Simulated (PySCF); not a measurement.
PySCF 2.14.0, WB97X/def2-svp: C=C1C[Si@H](N)[C@@H]1[SiH3], 18 atoms. The geometry is a generated start, not checked to be a minimum at this level.

| Property | Value |
|---|---|
| task | energy and gradient |
| method | wb97x |
| basis | def2-svp |
| mol.max_memory | 7000 MB |
| mf.init_guess | minao (default) |
| mf.DIIS | CDIIS (default) |
| mf.diis_space | 8 (default) |
| mf.conv_tol | 1e-09 (default) |
| mf.grids.level | 3 (default) |
| basis functions (reference run) | 161 |
| grid points (reference run) | 216624 |

```xyz
18

C     -1.8711    -0.7546    -1.6531
C     -0.8145    -0.5776    -0.8460
C     -0.0552    -1.6129     0.0216
Si     1.4056    -0.4265     0.0383
N      2.1265    -0.1287     1.5344
C      0.0099     0.7099    -0.5348
Si    -0.8443     1.8946     0.7386
H     -2.2891     0.0766    -2.2110
H     -2.3245    -1.7345    -1.7594
H     -0.4876    -1.8061     1.0085
H      0.1675    -2.5724    -0.4544
H      2.4530    -0.7019    -0.9707
H      2.6235    -0.9568     1.8559
H      2.8346     0.5973     1.4477
H      0.3073     1.2931    -1.4130
H     -1.3297     1.1712     1.9431
H     -2.0105     2.5623     0.1012
H      0.0986     2.9671     1.1530
```

The reference run uses exact four-centre integrals. Each setting ran once; only counts and results are compared.

Settings tried, all else as in the reference:
- density fitting, auxbasis = autoaux
- density fitting of J alone, exact K
- density fitting, auxbasis = def2-universal-jfit
- density fitting

**Question.** Which of these stay within 1.0 meV/atom in energy, 10 meV/Å in forces (largest component) of the reference run?

**Answer.** Within it: density fitting, auxbasis = autoaux; density fitting; density fitting of J alone, exact K. Outside: density fitting, auxbasis = def2-universal-jfit.

| setting | energy against the reference | difference in forces (largest component) |
|---|---|---|
| density fitting, auxbasis = autoaux | −0.091 meV/atom | 1.5 meV/Å |
| density fitting | −0.22 meV/atom | 1.4 meV/Å |
| density fitting of J alone, exact K | −0.29 meV/atom | 1.5 meV/Å |
| density fitting, auxbasis = def2-universal-jfit | +800 meV/atom | 460 meV/Å |

Total energies are compared; such shifts often cancel in part in energy differences. def2-universal-jfit is made for Coulomb alone and misses functions that exchange needs. Also tried and not ranked: density fitting, auxbasis = def2-universal-jkfit (same energy as a listed run); COSX exchange (sgx_fit, pjs) with fitted J, mf.with_df.grids_level_i = 1, mf.with_df.grids_level_f = 1 (gradient came out as NaN); COSX exchange (sgx_fit, pjs) with fitted J, mf.with_df.grids_level_i = 1, mf.with_df.grids_level_f = 2 (default) (gradient came out as NaN); COSX exchange (sgx_fit, pjs) with fitted J, mf.with_df.grids_level_i = 1, mf.with_df.grids_level_f = 3 (gradient came out as NaN); COSX exchange (sgx_fit, pjs) with fitted J, mf.with_df.grids_level_i = 1, mf.with_df.grids_level_f = 4 (gradient came out as NaN). The tolerance is a choice made for this comparison.
